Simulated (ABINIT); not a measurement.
## Several settings converged on AgCl (I4mm, 2 atoms in the cell)

```
AgCl
1.0
    0.00000     2.76112     2.76112
    2.76112     0.00000     2.76112
    2.76112     2.76112     0.00000
Ag Cl
1 1
Cartesian
  0.00000   0.00000   0.05000
  2.76112   2.76112   2.76112
```

Base method: PBE, norm-conserving pseudopotentials (PseudoDojo nc-sr-05 PBE standard) (plane waves; ABINIT 10.0.3).

Base settings: pseudos = [Ag.upf, Cl.upf]; ecut = 41 Ha; occopt = 3; tsmear = 0.02 eV; ngkpt = 3 3 3; nshiftk = 1; shiftk = 0 0 0; potentials = PseudoDojo nc-sr-05 PBE standard; nband = 18; kptopt = 1.

The count of work is k-points × plane waves × bands × iterations; it is no time. 

**The cutoff for other potential files**

Level: DFT, PBE, plane waves, norm-conserving pseudopotentials (PseudoDojo nc-fr-04 PBE standard).

In this ladder: potentials = PseudoDojo nc-fr-04 PBE standard.

The second cell is the first with its lattice scaled by 0.98.

The mesh stays at the base's, so the ladder's end is converged at best in this setting alone.

Only quantities that move along the ladder and can be compared are tabulated; the gap is left out on so coarse a mesh.

| ecut | free energy less the last step's (meV/atom) | energy of the compressed cell less the first (meV/atom) | pressure (GPa) | count of work / last |
|---|---|---|---|---|
| 18 Ha | 7982.18 | 31.20 | -188.36 | 0.095 |
| 23 Ha | 1942.21 | 35.37 | -65.37 | 0.14 |
| 29 Ha | 275.81 | 25.06 | -12.11 | 0.19 |
| 35 Ha | 21.26 | 35.75 | 1.01 | 0.26 |
| 41 Ha | 0.65 | 36.32 | 2.80 | 0.32 |
| 49 Ha | 0.19 | 36.33 | 2.87 | 0.42 |
| 62 Ha | 0.09 | 36.33 | 2.87 | 0.60 |
| 82 Ha | 0.00 | 36.33 | 2.87 | 1.0 |

Coarsest ecut that holds the pressure within 1 GPa of the last step, with all finer ones: 41 Ha, at 0.32 of the last step's count of work; the step before is off by 1.9 GPa.

Coarsest ecut that holds the free energy within 0.5 meV/atom of the last step, with all finer ones: 49 Ha, at 0.42 of the last step's count of work; the step before is off by 0.65 meV/atom.

Coarsest ecut that holds the energy of the compressed cell less the first within 0.2 meV/atom of the last step, with all finer ones: 41 Ha, at 0.32 of the last step's count of work; the step before is off by 0.58 meV/atom.

The energy difference between the two cells stays within 1 meV/atom of the last step's from 35 Ha on, the total only from 41 Ha on: much of the error is common to both cells and cancels.

At the lowest cutoff the pressure lies 191 GPa under the last step's, the usual sign of Pulay stress in an incomplete plane-wave basis.

**The setting fft**

The mesh stays at the base's, so the ladder's end is converged at best in this setting alone.

Only quantities that move along the ladder and can be compared are tabulated; the gap is left out on so coarse a mesh.

| boxcutmin | free energy less the last step's (meV/atom) | pressure (GPa) |
|---|---|---|
| 1.2 | -46.09 | 4.97 |
| 1.5 | -0.11 | 2.77 |
| 1.8 | 0.00 | 2.76 |
| 2.5 | 0.00 | 2.76 |

Coarsest boxcutmin that holds the pressure within 0.05 GPa of the last step, with all finer ones: 1.5; the step before is off by 2.2 GPa.

Coarsest boxcutmin that holds the free energy within 1 meV/atom of the last step, with all finer ones: 1.5; the step before is off by 46 meV/atom.

On the base run: the starting cell has typed, rounded lattice constants, without a prior relaxation at this level. Its lattice was rescaled by up to half a per cent. One atom was moved a little off its site on purpose.
